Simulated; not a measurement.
Be: biaxial strain −1.50 %, plane normal [001], relaxed out of plane

The parent structure is Be in the hcp (Mg type) structure (space group P6_3/mmc, No. 194; a = 2.2552 Å, c = 3.5580 Å; relaxed with 0.1 eV smearing). Axes: x lies along a and z along c of the hexagonal cell.

The change: biaxial strain −1.50 %, plane normal [001], relaxed out of plane (Cartesian); in-plane vectors clamped, the third vector and the atoms free.

The values are results of plane-wave PAW DFT at the PBEsol level (unnamed code 420 eV), scalar-relativistic without spin-orbit coupling, not measurements. Γ-centred 29×29×16 mesh, Fermi–Dirac width 0.1 eV.

```tsv
quantity	base	changed	shift
volume per atom	7.84 Å³	7.61 Å³	-0.23 Å³
space group	P6_3/mmc (No. 194)	P6_3/mmc (No. 194)	–
band gap	zero	zero	–
out-of-plane strain	–	+0.05 %	–
mean in-plane stress (compression positive)	–	+5.6 GPa	–
```

Final structure (turned so that z lies along the plane normal):

```yaml
crystal:
  lattice:
    - [2.22133, 0.00000, 0.00000]
    - [1.11066, 1.92372, 0.00000]
    - [0.00000, 0.00000, 3.55981]
  atoms:
    - { symbol: Be, position: [0.66667, 0.66667, 0.75000] }
    - { symbol: Be, position: [0.33333, 0.33333, 0.25000] }
```

No phonon test of stability was made.
